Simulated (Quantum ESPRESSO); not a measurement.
Quantum ESPRESSO run on the (001) slab of PtTe2 (cut from a parent of space group no. 164; 3 atoms in the cell): self-consistent single point.

Method: PBE, GBRV 1.5 ultrasoft (PBE) pseudopotentials (plane waves; Quantum ESPRESSO 7.5).

```yaml
crystal:
  lattice:
    - [4.03000, 0.00000, 0.00000]
    - [-2.01500, 3.49008, 0.00000]
    - [0.00000, 0.00000, 16.65180]
  atoms:
    - { symbol: Te, position: [0.32704, 0.65852, 0.58035] }
    - { symbol: Te, position: [0.67387, 0.34200, 0.41804] }
    - { symbol: Pt, position: [0.99910, 0.99948, 0.50161] }
```

Reference input (self-consistent single point, DFT, PBE, plane waves, GBRV 1.5 ultrasoft (PBE) pseudopotentials): ecutwfc = 40 Ry; ecutrho = 320 Ry; occupations = smearing; smearing = fermi-dirac; degauss = 0.0036749 Ry; mixing_mode = local-TF; potentials = {Te: te_pbe_v1.uspp.F.UPF, Pt: pt_pbe_v1.4.uspp.F.UPF}; K_POINTS = automatic 6 6 1 0 0 0; conv_thr = 1e-10 Ry; mixing_beta = 0.4. This run's input differs from it in these lines:

```diff
@@ -35,3 +35,3 @@
 K_POINTS {automatic}
-6 6 1  0 0 0
+19 19 1  0 0 0
```

The program printed (abridged):

```
     Self-consistent Calculation

     iteration #  1     ecut=    40.00 Ry     beta= 0.40

     negative rho (up, down):  1.744E-01 0.000E+00

     total energy              =    -263.74892769 Ry
     estimated scf accuracy    <       1.83463125 Ry

     iteration #  2     ecut=    40.00 Ry     beta= 0.40

     negative rho (up, down):  1.688E-01 0.000E+00

     total energy              =    -263.67231447 Ry
     estimated scf accuracy    <       0.42716778 Ry

     iteration #  3     ecut=    40.00 Ry     beta= 0.40

     negative rho (up, down):  1.772E-01 0.000E+00

     total energy              =    -263.75635529 Ry
     estimated scf accuracy    <       0.01554958 Ry

   [... 11 blocks of this kind left out ...]

     iteration # 15     ecut=    40.00 Ry     beta= 0.40

     negative rho (up, down):  1.767E-01 0.000E+00

     total energy              =    -263.75920760 Ry
     estimated scf accuracy    <          3.9E-10 Ry

     iteration # 16     ecut=    40.00 Ry     beta= 0.40

     negative rho (up, down):  1.767E-01 0.000E+00
     End of self-consistent calculation

     Number of k-points >= 100: set verbosity='high' to print the bands.

     the Fermi energy is     0.3882 ev

!    total energy              =    -263.75920760 Ry
     estimated scf accuracy    <          5.2E-11 Ry
     smearing contrib. (-TS)   =      -0.00000217 Ry
     internal energy E=F+TS    =    -263.75920543 Ry

     convergence has been achieved in  16 iterations

     negative rho (up, down):  1.767E-01 0.000E+00

     Forces acting on atoms (cartesian axes, Ry/au):

     atom    1 type  1   force =     0.00242124    0.00991044    0.03223721
     atom    2 type  1   force =    -0.00388818   -0.00996651   -0.01100248
     atom    3 type  2   force =     0.00146693    0.00005606   -0.02123473

     Total force =     0.042801     Total SCF correction =     0.000013

     negative rho (up, down):  1.767E-01 0.000E+00
          total   stress  (Ry/bohr**3)                   (kbar)     P=        8.71
   0.00003935  -0.00000554   0.00001025            5.79       -0.82        1.51
  -0.00000554   0.00007439   0.00003210           -0.82       10.94        4.72
   0.00001025   0.00003210   0.00006391            1.51        4.72        9.40

   JOB DONE.
```

The run converged in 16 iterations. Against the reference run the free energy falls by 2.7 meV/atom, the largest force goes from 0.856 to 0.869 eV/Å and the gap on the mesh goes from 0.960 to 0.729 eV.

The starting cell has typed, rounded lattice constants, without a prior relaxation at this level. The slab is cut from that crystal, and its faces are unrelaxed. Its atoms were displaced at random. Spin-orbit coupling is off. Spin polarisation is off. The slab is a single Te–Pt–Te layer, so the gap is that of a (distorted) monolayer; bulk PtTe2 is a semimetal.

Cost on one core of a shared machine: roughly 7 min.
